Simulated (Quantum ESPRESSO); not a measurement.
Short convergence ladders for Ta3Re (I4mm, 4 atoms in the cell)

```xyz
4
Lattice="2.3007 -2.3007 3.2537 2.3007 2.3007 3.2537 -2.3007 -2.3007 3.2537" Properties=species:S:1:pos:R:3 pbc="T T T"
Ta     0.0000    -2.3007     1.6269
Ta     0.0000    -6.9021     4.8806
Ta     0.0354    -4.6368     3.2537
Re     0.0000     0.0000     0.0000
```

Base method: PBEsol, SSSP 1.1.2 efficiency (PBE) pseudopotentials (plane waves; Quantum ESPRESSO 7.5).

Base settings: ecutwfc = 40 Ry; ecutrho = 320 Ry; occupations = smearing; smearing = fermi-dirac; degauss = 0.0073499 Ry; input_dft = pbesol; potentials = {Ta: Ta_pbe_v1.uspp.F.UPF, Re: Re_pbe_v1.2.uspp.F.UPF}; K_POINTS = automatic 3 3 3 0 0 0; conv_thr = 1e-11 Ry.

The count of work is k-points × plane waves × bands × iterations; it is no time. Core times come from one kind of shared machine, to one figure; runs under 30 s give none.

**The cutoff for other potential files**

Level: DFT, PBEsol, plane waves, PSlibrary ultrasoft (PBE) pseudopotentials.

In this ladder: pseudopotentials = {Ta: Ta.pbe-spn-rrkjus_psl.1.0.0.UPF, Re: Re.pbe-spn-rrkjus_psl.1.0.0.UPF}. Moved along: ecutrho.

The second cell is the first with its lattice scaled by 0.98.

The mesh stays at the base's, so the ladder's end is converged at best in this setting alone.

Only quantities that move along the ladder and can be compared are tabulated.

| ecutwfc | free energy less the last step's (meV/atom) | energy of the compressed cell less the first (meV/atom) | pressure (GPa) | count of work / last |
|---|---|---|---|---|
| 27 Ry | 1675.49 | -23.14 | -71.29 | 0.093 |
| 33 Ry | 469.24 | -31.33 | -28.08 | 0.11 |
| 42 Ry | 92.18 | -11.85 | -12.51 | 0.19 |
| 60 Ry | 20.91 | -10.09 | -8.93 | 0.33 |
| 90 Ry | 3.34 | -10.17 | -8.92 | 0.65 |
| 120 Ry | 0.00 | -10.18 | -8.83 | 1.0 |

Coarsest ecutwfc that holds the pressure within 1 GPa of the last step, with all finer ones: 60 Ry, at 0.33 of the last step's count of work; the step before is off by 3.7 GPa.

Coarsest ecutwfc that holds the energy of the compressed cell less the first within 2 meV/atom of the last step, with all finer ones: 42 Ry, at 0.19 of the last step's count of work; the step before is off by 21 meV/atom.

Coarsest ecutwfc that holds the free energy within 5 meV/atom: not settled: the last two steps still differ by 3.3 meV/atom, over half the tolerance, so the ladder does not show it.

At the lowest cutoff the pressure lies 62.5 GPa under the last step's, the usual sign of Pulay stress in an incomplete plane-wave basis.

**The relaxed cell against the cutoff**

On Ta₃Re (Fm-3m, 4 atoms in the cell): atoms on their sites.

In this ladder: calculation = vc-relax; tprnfor = default; tstress = default. Moved along: ecutrho.

The mesh stays at the base's, so the ladder's end is converged at best in this setting alone.

Only quantities that move along the ladder and can be compared are tabulated.

```csv
ecutwfc,relaxed volume (Å³/atom),relaxation steps,core time / last (rough)
20 Ry,14.999,2,0.1
28 Ry,16.635,3,0.2
40 Ry,16.569,3,0.3
60 Ry,16.656,3,0.7
80 Ry,16.663,3,1
```

Coarsest ecutwfc that holds the relaxed volume within 0.017 Å³/atom of the last step, with all finer ones: 60 Ry; the step before is off by 0.094 Å³/atom.

At the lowest cutoff the cell relaxes to a volume 10.0 % smaller than at the highest.

On the base run: the starting cell comes from a database of computed structures (which also holds hypothetical and non-ambient phases and stackings), without a prior relaxation at this level. Its lattice was rescaled by up to half a per cent. One atom was moved a little off its site on purpose. Spin polarisation is off. Without a gap this mesh is coarse (it stands for a supercell whose shortest vector is 14 Å).
